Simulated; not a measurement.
Worked sum: formation energy of ScAl3N4 (P3m1) from the elements

Subject: the formation energy of ScAl3N4 (P3m1) from the elements. Reaction: Sc (hcp) + 3 Al (fcc) + 2 N2 (gas) → ScAl3N4 (P3m1). A negative value means that the right-hand side lies lower. The value is per atom of the solid.

ScAl3N4 (P3m1), 8 atoms in the cell; this is a structure built by hand that this text hasn't matched to a measured one. Conventional cell: a = 3.218 Å, b = 3.218 Å, c = 10.335 Å, α = 90.00°, β = 90.00°, γ = 120.00°.

Setting: static, neutral cells (PAW) whose structures rest at the PBE level. The program runs with its default PAW set. A dispersion term (D3(BJ), or D4 for r2SCAN) was computed beside these levels and is taken off wherever the name lacks it.

Total energies of the cells in eV, at zero smearing width. They compare only within one column; the weights balance every element.

```json
[
 {"cell": "ScAl3N4 (P3m1)", "atoms": "8", "weight": "+2", "PBE": "-5295.30798"},
 {"cell": "Sc (hcp)", "atoms": "2", "weight": "−1", "PBE": "-4271.62071"},
 {"cell": "Al (fcc)", "atoms": "1", "weight": "−6", "PBE": "-537.50370"},
 {"cell": "N2 (gas)", "atoms": "2", "weight": "−4", "PBE": "-768.02626"}
]
```

PBE: 2 × (-5295.30798) − (-4271.62071) − 6 × (-537.50370) − 4 × (-768.02626) = -21.868 eV; dividing by 16 atoms gives -1.37 eV/atom.

What follows from the PBE value: A formula unit of ScAl3N4 has 8 atoms, so it forms with -1.3668 × 8 = -10.934 eV, or -1055.0 kJ/mol at 96.485 kJ/mol per eV.
